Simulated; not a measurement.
The reference is Fe in the bcc (W type) structure (space group Im-3m, No. 229; a = 2.7870 Å; ferromagnetic).

Method: PBEsol, scalar-relativistic without spin-orbit coupling.

Base values:

* **Lattice parameter a**: 2.787 Å

Modification: every Fe is replaced by Hg; the structure is relaxed again.

Question: What does the calculation give for the lattice parameter a after the change?

Answer: The lattice parameter a grows by 0.848 Å to 3.635 Å.

The magnetic state is the one reached from the starting moments; the real material's order can differ, and small cells can't hold many antiferromagnetic ones. Stability against distortions was not tested. As relaxed here, Hg is a hypothetical phase, not in the database extracts checked. The base started in Fmmm and relaxed to Im-3m at this level.
